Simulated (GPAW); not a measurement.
A self-consistent single point of BiSb (R3m, 2 atoms in the cell) with GPAW.

Method: PBEsol, LCAO dzp, GPAW PAW datasets PBEsol (made by gpaw-setup) (GPAW 25.7.0).

```yaml
crystal:
  lattice:
    - [2.21516, 1.27893, 3.95527]
    - [-2.21516, 1.27893, 3.95527]
    - [0.00000, -2.55785, 3.95527]
  atoms:
    - { symbol: Sb, position: [0.77224, 0.77224, 0.77224] }
    - { symbol: Bi, position: [0.23196, 0.23196, 0.23196] }
```

Reference input (self-consistent single point, DFT PBEsol, plane waves, GPAW PAW datasets PBEsol (made by gpaw-setup)): mode = pw; ecut = 550 eV; xc = PBEsol; kpts = 3 3 3; mesh shift (steps) = 0 0 0; occupations.name = fermi-dirac; occupations.width = 0.1 eV; nbands = -4; convergence.forces = 0.001 eV/Å; convergence.bands = -2; symmetry.symmorphic = false; symmetry.tolerance = 0.0005. This run's input differs from it in these lines:

```diff
@@ -1,4 +1,3 @@
 from ase import Atoms
-from ase.units import GPa
-from gpaw import GPAW, PW, FermiDirac
+from gpaw import GPAW, FermiDirac
 
@@ -12,3 +11,5 @@
 
-calc = GPAW(mode=PW(550),
+calc = GPAW(mode='lcao',
+            h=0.18,
+            basis='dzp',
             xc='PBEsol',
@@ -16,4 +17,3 @@
             occupations=FermiDirac(0.1),
-            nbands=-4,
-            convergence={'forces': 0.001, 'bands': -2},
+            convergence={'forces': 0.001},
             symmetry={'symmorphic': False, 'tolerance': 0.0005},
@@ -28,4 +28,2 @@
 print(forces.round(5))
-stress = atoms.get_stress()
-print('Stress (GPa, Voigt):', (stress / GPa).round(4))
```

Output, abridged:

```
     iter     time        total  log10-change:
                         energy   eigst   dens  force
iter:   1 --:--:--    -8.657870        c
iter:   2 --:--:--    -8.646696        c -1.68
iter:   3 --:--:--    -8.593263        c -1.71
iter:   4 --:--:--    -8.582354        c -2.36
iter:   5 --:--:--    -8.582552c       c -2.79
iter:   6 --:--:--    -8.581072c       c -2.83
iter:   7 --:--:--    -8.581021c       c -3.58
iter:   8 --:--:--    -8.581001c       c -3.77
iter:   9 --:--:--    -8.581001c       c -4.17c
iter:  10 --:--:--    -8.580998c       c -4.20c -1.63
iter:  11 --:--:--    -8.580998c       c -4.90c -3.58c
Converged after 11 iterations.

Dipole moment: (-0.000000, 0.000000, 1.442640) |e|*Ang

Energy contributions relative to reference atoms: (reference = -760898.679690)

Kinetic:        +17.647823
Potential:      -17.742354
External:        +0.000000
XC:              -8.637385
Entropy (-ST):   -0.000534
Local:           +0.151185
SIC:             +0.000000
--------------------------
Free energy:     -8.581265
Extrapolated:    -8.580998

Showing only first 2 kpts
 Kpt  Band  Eigenvalues  Occupancy
  0    13      4.63312    2.00000
  0    14      4.63313    2.00000
  0    15      8.15302    0.00000
  0    16      8.92869    0.00000

  1    13      3.62193    2.00000
  1    14      3.69723    2.00000
  1    15      8.28706    0.00000
  1    16      8.56507    0.00000

Fermi level: 5.92347

Gap: 1.467 eV
Transition (v -> c):
  (s=0, k=2, n=14, [0.33, 0.00, 0.00]) -> (s=0, k=2, n=15, [0.33, 0.00, 0.00])
No difference between direct/indirect transitions
Energy (eV): -8.580998

Forces in eV/Ang:
  0 Sb    0.00000    0.00000   -0.24331
  1 Bi    0.00000   -0.00000    0.25448
```

The run converged in 11 iterations. Against the reference run the free energy rises by 742 meV/atom, the largest force goes from 0.157 to 0.254 eV/Å and the gap on the mesh goes from 1.418 to 1.467 eV. This is not the crystal's band gap: the Γ-centred 3×3×3 mesh misses the zone-boundary points L and T, where the band edges of Bi–Sb crystals lie, and such crystals are semimetals or narrow-gap semiconductors.

The starting cell comes from a database of computed structures (which also holds hypothetical and non-ambient phases and stackings), without a prior relaxation at this level. Its lattice was rescaled by up to half a per cent. One atom was moved a little off its site on purpose. Spin-orbit coupling is off. Values carry the incompleteness of an atom-centred basis.

Cost on one core of a shared machine: roughly 40 s.
